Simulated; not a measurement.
# AlB2-type ZrB₂

All values below come from r²SCAN (PAW).

Run with plane-wave cutoff 600 eV, 24×24×18 k mesh (along the axes of the cell as run), Fermi–Dirac smearing 0.087 eV (set by the program), scalar-relativistic PAW data made under PBE.

Cell (measured lattice):

ZrB2 is taken in the hexagonal space group P6/mmm (No. 191), Pearson symbol hP3. Conventional cell: a = 3.1650 Å, b = 3.1650 Å, c = 3.5200 Å, α = 90.00°, β = 90.00°, γ = 120.00°. Zr on 1a has 12 B at 2.537 Å. B on 2d is surrounded by 3 B at 1.827 Å and 6 Zr at 2.537 Å. (Neighbours: up to the widest gap in distance over summed covalent radii, below 1.35, at either atom; cation-cation and far metal-metal contacts left out.)

| Property | Value |
|---|---|
| elastic constant C11 | 592 GPa |
| elastic constant C12 | 57.5 GPa |
| elastic constant C13 | 130 GPa |
| elastic constant C33 | 461 GPa |
| elastic constant C44 | 267 GPa |
| elastic constant C66 | 267 GPa |
| Voigt–Reuss–Hill bulk modulus | 253 GPa |
| Voigt–Reuss–Hill shear modulus (Hill average) | 245 GPa |
| Young modulus | 556 GPa |
| Poisson ratio | 0.134 |

Measured, for comparison: elastic constant C11 568 GPa, elastic constant C12 57 GPa, elastic constant C13 121 GPa, elastic constant C33 441 GPa (room temperature, no zero-point or thermal correction; as tabulated in Zhang et al. (2020), arXiv:1911.03307). Computed (rounded) less measured: elastic constant C11 +4 %, elastic constant C12 +0.9 %, elastic constant C13 +7 %, elastic constant C33 +5 %.

Note: the cell is held at the measured lattice, not this level's own. There it is under compression (1.6 GPa in the plane, 4.1 GPa along c), which as a rule raises the stiffness, so the differences from measurement aren't the functional's alone.

Elastic constants are with the ions relaxed.

Computed values are for the static lattice.
